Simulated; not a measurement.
# CaF2 with two functionals, 1 layer

The parent structure is CaF2 in the fluorite structure (space group Fm-3m, No. 225; a = 5.511 Å). Axes: x, y, z lie along the cube axes.

(Cell as relaxed with PBE.)

Levels (PAW): PBE (420 eV, scalar-relativistic without spin-orbit coupling); r2SCAN (500 eV, no spin-orbit coupling).

Each level relaxes its own structure.

```json
[
 {"base": "volume per atom", "PBE": "13.95 Å³", "r2SCAN": "13.41 Å³"},
 {"base": "lattice parameter a", "PBE": "10.414 bohr", "r2SCAN": "10.278 bohr"},
 {"base": "band gap", "PBE": "7.14 eV", "r2SCAN": "8.03 eV"}
]
```

The change: a free-standing slab of 1 layer (3 atoms, 3 a layer) is cut normal to [111], with 15 Å of vacuum and the in-plane cell held at bulk.

| quantity | PBE | r2SCAN |
|---|---|---|
| gap character | indirect, K–Γ (36 % along) → Γ | (withheld) |
| band gap | 6.18 eV | (withheld) |
| shift of the gap caused by the change | -0.96 eV | (withheld) |
| smallest direct gap | 6.35 eV | (withheld) |

### Question
What does r2SCAN give?

### Answer

- gap character, r2SCAN: indirect, K–Γ (36 % along) → Γ
- band gap, r2SCAN: 7.18 eV
- shift of the gap caused by the change, r2SCAN: -0.85 eV
- smallest direct gap, r2SCAN: 7.33 eV

PBE's band gap lies 1.00 eV below r2SCAN's; PBE's shift of the gap caused by the change lies 0.11 eV below r2SCAN's; PBE's smallest direct gap lies 0.98 eV below r2SCAN's; the two agree on the gap character. Neither level is exact; r2SCAN is the comparison here, not a measurement.

Gaps are Kohn–Sham eigenvalue differences; semilocal functionals usually give less than the measured gap. No phonon test of stability was made. k-point labels follow each cell's own Brillouin zone.
